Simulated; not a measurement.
# TiAl (1 0 1) on monoclinic HfO2 (1 0 0), one O vacancy in the substrate at each interface (film strained to the substrate, faces as cut)

A periodic stack without vacuum, TiAl (1 0 1) on monoclinic HfO2 (1 0 0), one O vacancy in the substrate at each interface (film strained to the substrate, faces as cut): substrate slab Hf12O22, film Ti8Al8, surface cells [[0, 1], [-1, 0]] and [[2, 0], [0, 1]], film strained by -5.3 and +5.2 %, faces O/O and AlTi/AlTi as cut (like faces can put a slab off its formula).

The start was prepared with a machine-learned potential, and the result is one local minimum, with the in-plane cell held and forces under 0.04 eV/Å; the film can end far from its bulk form.

All values below come from PBE (plane waves to 420 eV, PAW). Scalar-relativistic, without spin–orbit coupling; the runs are not spin-polarised; PBE gaps are too small against experiment. Its k-point mesh 5×5×1, Fermi–Dirac width 0.05 eV.

The interface area is 27.9 Å² and the period is 25.09 Å. The gaps between the outermost planes at the two interfaces is 1.89 and 1.62 Å and the Hf–Ti contacts across the interfaces within 1.22 times the sum of covalent radii comes out as 10, mean 3.54 Å. The Al–Hf contacts across the interfaces within 1.22 times the sum of covalent radii is 8, mean 3.14 Å. The O–Ti contacts across the interfaces within 1.22 times the sum of covalent radii is 2, mean 2.16 Å and the Al–O contacts across the interfaces within 1.22 times the sum of covalent radii is 1, mean 1.89 Å.

```yaml
crystal:
  lattice:
    - [5.35244, -0.00058, -0.01838]
    - [-0.00005, 5.20994, -0.15180]
    - [0.36110, 0.99369, 25.07215]
  atoms:
    - { symbol: Hf, position: [0.29836, 0.41326, 0.17852] }
    - { symbol: Hf, position: [0.99604, 0.33313, 0.06579] }
    - { symbol: Hf, position: [0.47305, 0.91673, 0.06842] }
    - { symbol: Hf, position: [0.80104, 0.82883, 0.17697] }
    - { symbol: O, position: [0.48463, 0.68733, 0.13493] }
    - { symbol: O, position: [0.79455, 0.04908, 0.10649] }
    - { symbol: O, position: [0.29515, 0.19419, 0.10879] }
    - { symbol: O, position: [0.98102, 0.55113, 0.13506] }
    - { symbol: O, position: [0.53686, 0.12532, 0.21249] }
    - { symbol: O, position: [0.23594, 0.63646, 0.03588] }
    - { symbol: O, position: [0.03691, 0.11288, 0.21262] }
    - { symbol: Hf, position: [0.12759, 0.40425, 0.38078] }
    - { symbol: Hf, position: [0.80529, 0.32420, 0.26874] }
    - { symbol: Hf, position: [0.30583, 0.90949, 0.26894] }
    - { symbol: Hf, position: [0.62868, 0.81949, 0.38051] }
    - { symbol: O, position: [0.30451, 0.69132, 0.33818] }
    - { symbol: O, position: [0.62948, 0.03641, 0.31066] }
    - { symbol: O, position: [0.12974, 0.19402, 0.31072] }
    - { symbol: O, position: [0.80430, 0.53558, 0.33800] }
    - { symbol: O, position: [0.36589, 0.11589, 0.41546] }
    - { symbol: O, position: [0.56783, 0.61163, 0.23334] }
    - { symbol: O, position: [0.06798, 0.62590, 0.23349] }
    - { symbol: O, position: [0.86352, 0.10535, 0.41469] }
    - { symbol: Hf, position: [0.93903, 0.38997, 0.58232] }
    - { symbol: Hf, position: [0.63489, 0.31435, 0.47065] }
    - { symbol: Hf, position: [0.13696, 0.89929, 0.47294] }
    - { symbol: Hf, position: [0.46659, 0.80816, 0.58369] }
    - { symbol: O, position: [0.14341, 0.68633, 0.54385] }
    - { symbol: O, position: [0.45186, 0.04129, 0.51440] }
    - { symbol: O, position: [0.96247, 0.19189, 0.51091] }
    - { symbol: O, position: [0.64605, 0.54077, 0.54094] }
    - { symbol: O, position: [0.39742, 0.60233, 0.43660] }
    - { symbol: O, position: [0.89746, 0.61941, 0.43600] }
    - { symbol: O, position: [0.72791, 0.07741, 0.60309] }
    - { symbol: Ti, position: [0.48129, 0.56302, 0.69417] }
    - { symbol: Ti, position: [0.97997, 0.56188, 0.69534] }
    - { symbol: Al, position: [0.22845, 0.05839, 0.68740] }
    - { symbol: Al, position: [0.73092, 0.05453, 0.67849] }
    - { symbol: Ti, position: [0.47309, 0.21858, 0.78136] }
    - { symbol: Ti, position: [0.97116, 0.22434, 0.78188] }
    - { symbol: Al, position: [0.22539, 0.72882, 0.78393] }
    - { symbol: Al, position: [0.72174, 0.72672, 0.78454] }
    - { symbol: Ti, position: [0.46927, 0.91083, 0.87712] }
    - { symbol: Ti, position: [0.96910, 0.91060, 0.87395] }
    - { symbol: Al, position: [0.21795, 0.41379, 0.87545] }
    - { symbol: Al, position: [0.71825, 0.41316, 0.87625] }
    - { symbol: Ti, position: [0.45867, 0.56737, 0.97120] }
    - { symbol: Ti, position: [0.95973, 0.63478, 0.96712] }
    - { symbol: Al, position: [0.20828, 0.11066, 0.96484] }
    - { symbol: Al, position: [0.71663, 0.10177, 0.96854] }
```
